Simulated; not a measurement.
Cost and result by functional for the adsorption energy of NH3 on the 1x1 (111) surface of fcc Al, one in a 2x2 cell, started at the site 'top Al', in the program (plane waves, PAW). Single points on the PBE structure, on one kind of machine; costs are rough ratios of the slab run's core time (references not counted) to the cheapest single point. r2SCAN's cost holds its higher cutoff (500 against 420 eV). Differences are taken against r2SCAN for comparison alone: no measured value is at hand, so the table doesn't rank accuracy.

Model: 20-atom slab, 7.0 Å thick at the start under the adsorbate (thin: gaps and levels are the slab's own), 6x6x1 mesh, Fermi-Dirac 0.1 eV, dipole correction, 8 atoms held, the rest relaxed; symmetry of the start imposed; no spin, no spin-orbit, no U, no dispersion correction. At the end it is bonded to Al. In PBE it is, or lies within 0.03 eV of, the lowest of the starts that converged. These notes are the PBE run's. Adsorption energies are against NH3(g). A negative adsorption energy means that the adsorbate is more stable on the surface than in its reference.

| functional | relative cost | adsorption energy (eV) | less r2SCAN (eV) |
|---|---|---|---|
| RPBE | 1 | -0.25 | 0.28 |
| r2SCAN | 2 | -0.53 | 0.00 |
| PBE (the relaxed run's value) | – | -0.45 | 0.07 |

The values span 0.28 eV, while the single points' costs differ by a factor of roughly 2. Differences are of unrounded values.

The program is a quantum-chemistry and plane-wave code.
